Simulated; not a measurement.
Consider PbI₂ in the CdI2 type structure (space group P-3m1, No. 164).

```yaml
crystal:
  lattice:
    - [4.55992, 0.00000, 0.00000]
    - [-2.27996, 3.94900, 0.00000]
    - [0.00000, 0.00000, 7.05391]
  atoms:
    - { symbol: Pb, position: [0.00000, 0.00000, 0.00000] }
    - { symbol: I, position: [0.33333, 0.66667, 0.26672] }
    - { symbol: I, position: [0.66667, 0.33333, 0.73328] }
```

Cartesian axes are those of the cell as printed.

Computed with plane-wave PAW DFT at the r2SCAN+rVV10 level (unnamed code 500 eV), without spin-orbit coupling.

Before the change:

| Quantity | Value |
|---|---|
| Shortest interatomic distance | 3.236 Å |
| Band gap | 2.58 eV |
| Pressure | 0.0 kbar |

Modification: the symmetric strain tensor [-0.0096 -0.0100 -0.0155; -0.0100 0.0136 0.0001; -0.0155 0.0001 0.0198], atoms relaxed at fixed cell.

Q: Estimate the effect on the shortest interatomic distance, energy relative to the base, largest internal atomic displacement, band gap and pressure.

A: The shortest interatomic distance rises by 0.002 Å to 3.238 Å; the energy grows by 2.4 meV/atom; the largest internal atomic displacement comes out as 0.051 Å; the band gap goes up by 0.06 eV, from 2.58 eV to 2.64 eV; the pressure (mean of the normal stresses, compression positive) goes from zero to -2.4 kbar.

Spin-orbit coupling, missing from the scalar runs, can matter with I and Pb. Stability against distortions was not tested.
